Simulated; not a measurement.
An input for GaN 2H (hh) (in a parent form that need not be the stable one):

Input:
```yaml
crystal:
  lattice:
    - [3.2173359, 0.0, 0.0]
    - [-1.6086679, 2.7862946, 0.0]
    - [0.0, 0.0, 5.2538874]
  atoms:
    - { symbol: Ga, position: [0.0, 0.0, 0.0] }
    - { symbol: N, position: [0.0, 0.0, 0.375] }
    - { symbol: Ga, position: [0.3333333, 0.6666667, 0.5] }
    - { symbol: N, position: [0.3333333, 0.6666667, 0.875] }
basis:
  ecutwfc: 420
  ecutrho_ratio: 4
  xc_grid: 2
kpoints:
  mp_grid: { grid: [9, 9, 5] }
hamiltonian:
  xc: pbe
  dispersion: none
  pseudopotentials: { kind: paw }
scf:
  n_extra_bands: 8
  occupations: { method: fermi_dirac, width: 0.01 }
output:
  forces: true
  stress: true
  eigenstates:
    kpoints:
      - [0, 0, 0]
      - [0.5, 0, 0]
      - [0.5, 0, 0.5]
    e_range: [-4.0, 6.0]
    localisation: true
relax:
  f_tol: 0.01
  max_steps: 60
  cell: { stress_tol: 0.03 }
```

Calculation: PBE (plane waves to 420 eV, PAW). No spin–orbit coupling. Its k-point mesh 9×9×5, Fermi–Dirac width 0.01 eV.

Task: What does the end of the output print (band table and long remarks left out, numbers rounded to eight decimals)?

Result: 
```
SCF converged after 5 iterations
Free energy (F): -8335.837302 eV
Harris-Foulkes:  -8335.837302 eV  (|F-HF|=7.28e-12)
Internal energy: -8335.837302 eV  (E = F + TS)
E sigma→0 (E₀):  -8335.837302 eV
Fermi energy:    10.119273 eV
--- Per-component energies (eV) ---
  E_band       = -24.109290
  E_kinetic    = 492.181703
  E_local      = -3949.719135  (includes V_loc(G=0)·N_el)
  E_nonlocal   = 948.674412
  E_hartree    = 1813.676956
  E_xc         = -256.801845
  E_vxc        = -267.223921  (∫ρ·V_xc dr)
  E_paw        = -4240.958076  (= ΣΔE_a)
  E_vpaw       = -875.376341  (= ΣTr[D̂ρ^β])
  E_aug_tail   = 0.000157  (compensation charges beyond the density's cutoff)
  E_ewald      = -3142.891475
  E_smearing   = 0.000000  (= −TS)
  E_closure    = 0.000000  (closes the sum)
  Σ components = -8335.837302   (vs F -8335.837302, Δ=0.00e0)
--- Forces (eV/Å), atoms counted from 1 ---
  atom   1  Ga     0.00000000    0.00000000     0.00005094
  atom   2  N      0.00000000    0.00000000    -0.00005108
  atom   3  Ga    0.00000000     0.00000000     0.00005094
  atom   4  N     0.00000000     0.00000000    -0.00005108
  max |Σ_I F_I| component: 2.76e-7 eV/Å
--- Stress (GPa, compression-positive) ---
       -0.004632      0.000000       0.000000
       0.000000      -0.004632       0.000000
        0.000000       0.000000      -0.006619
  P = ⅓ Tr σ = -0.0053 GPa (-0.053 kbar)
--- Relaxed structure (5 steps of the walk, 5 accepted, 1 SCFs on fresh bases) ---
  F+E_penalty+E_count = -8335.83730201 eV   max|allowed force component| = 5.101e-5 eV/Å   (the final SCF, on the basis selected at the relaxed cell)
  cell:  # Å, volume = 47.0338 Å³
    - [3.21839594, -2.88770248e-8, 0.0]
    - [-1.60919794, 2.78721266, 0.0]
    - [0.0, 0.0, 5.24324947]
  atoms:
    - { symbol: Ga, position: [0.0, 0.0, -0.00086332] }
    - { symbol: N, position: [0.0, 0.0, 0.37586332] }
    - { symbol: Ga, position: [0.33333333, 0.66666667, 0.49913668] }
    - { symbol: N, position: [0.33333333, 0.66666667, 0.87586332] }
```

Cost: roughly 26 core-seconds.
